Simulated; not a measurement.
An input for TiSe2 on TaSe2 (TaSe2 trigonal-prismatic (1H); TiSe2 octahedral (1T); facing atoms over hollows or bridges; layers strained to one cell):

Input:
```yaml
crystal:
  lattice:
    - [3.437426126, 0.0, 0.0]
    - [-1.718713063, 2.976898349, 0.0]
    - [0.0, 0.0, 27.56]
  atoms:
    - { symbol: Se, position: [0.6666667, 0.3333333, 0.3265602] }
    - { symbol: Ta, position: [0.3333333, 0.6666667, 0.3875181] }
    - { symbol: Se, position: [0.6666667, 0.3333333, 0.4484761] }
    - { symbol: Se, position: [0.0, 0.0, 0.5609579] }
    - { symbol: Ti, position: [0.6666667, 0.3333333, 0.6171988] }
    - { symbol: Se, position: [0.3333333, 0.6666667, 0.6734398] }
  symmetry: { detect: true }
basis:
  ecutwfc: 420
  ecutrho_ratio: 4
  xc_grid: 2
kpoints:
  mp_grid: { grid: [15, 15, 1] }
hamiltonian:
  xc: pbe
  dispersion: d3bj
  pseudopotentials: { kind: paw }
scf:
  n_extra_bands: 19
  occupations: { method: fermi_dirac, width: 0.05 }
output:
  forces: true
  eigenstates:
    kpoints:
      - [0.0, 0.0, 0]
      - [0.333333, 0.333333, 0]
      - [-0.5, 0.0, 0]
      - [0.166667, 0.166667, 0]
    e_range: [-3, 3.5]
    localisation: true
efield:
  axis: 3
  dipole_correction: true
relax:
  f_tol: 0.012
  max_steps: 80
```

All values below come from PBE+D3(BJ) (plane waves to 420 eV, PAW). No spin–orbit coupling; the runs are not spin-polarised. Its k-point mesh 15×15×1, Fermi–Dirac width 0.05 eV. A dipole correction is on.

Task: What does the end of the output print (band table and long remarks left out, numbers rounded to eight decimals)?

Result: 
```
SCF converged after 6 iterations
Free energy (F): -34316.227306 eV
Harris-Foulkes:  -34316.227306 eV  (|F-HF|=8.66e-9)
Internal energy: -34316.198792 eV  (E = F + TS)
E sigma→0 (E₀):  -34316.213049 eV
Entropy (-TS):   -0.028513 eV (-4.752 meV/atom)
Fermi energy:    1.960085 eV
Dipole field:    D = 0.005641 V/Å  (p = 0.008792 e·Å, saw-weighted, corrected)
Work function:   Φ+ = 5.2550 eV   Φ− = 5.4104 eV
Levels:          The Fermi level and band energies are counted from a zero that moves with the ramp; work functions are not
--- Per-component energies (eV) ---
  E_band       = -2543.306556
  E_kinetic    = 1115.011130
  E_local      = -115093.159725  (includes V_loc(G=0)·N_el)
  E_nonlocal   = -2362.375317
  E_hartree    = 56962.516774
  E_xc         = -735.264172
  E_vxc        = -722.007312  (∫ρ·V_xc dr)
  E_paw        = -17088.016072  (= ΣΔE_a)
  E_vpaw       = 594.229321  (= ΣTr[D̂ρ^β])
  E_aug_tail   = -0.002048  (compensation charges beyond the density's cutoff)
  E_efield     = 0.000025  (sawtooth field / dipole correction)
  E_vefield    = -0.014950  (∫n·V_field dr)
  E_ewald      = 42887.356566
  E_disp       = -2.265953  (pairwise vdW)
  E_smearing   = -0.028513  (= −TS)
  E_closure    = 0.000000  (closes the sum)
  Σ components = -34316.227306   (vs F -34316.227306, Δ=0.00e0)
--- Forces (eV/Å), atoms counted from 1 ---
  atom   1  Se     0.00000000    0.00000000     0.00224089
  atom   2  Ta    0.00000000     0.00000000    -0.00153304
  atom   3  Se     0.00000000    0.00000000    -0.00327653
  atom   4  Se     0.00000000    0.00000000     0.00914759
  atom   5  Ti    0.00000000    0.00000000    -0.01053285
  atom   6  Se     0.00000000     0.00000000     0.00394639
  max |Σ_I F_I| component: 7.55e-6 eV/Å
--- Relaxed structure (4 steps of the walk, 3 accepted, 0 SCFs on fresh bases) ---
  F+E_penalty+E_count = -34316.22730551 eV   max|allowed force component| = 1.053e-2 eV/Å
  atoms:
    - { symbol: Se, position: [0.66666667, 0.33333333, 0.32831812] }
    - { symbol: Ta, position: [0.33333333, 0.66666667, 0.38952167] }
    - { symbol: Se, position: [0.66666667, 0.33333333, 0.45016540] }
    - { symbol: Se, position: [0.0, 0.0, 0.55802375] }
    - { symbol: Ti, position: [0.66666667, 0.33333333, 0.61534218] }
    - { symbol: Se, position: [0.33333333, 0.66666667, 0.67277979] }
```

Cost: around 100 core-seconds (rough).
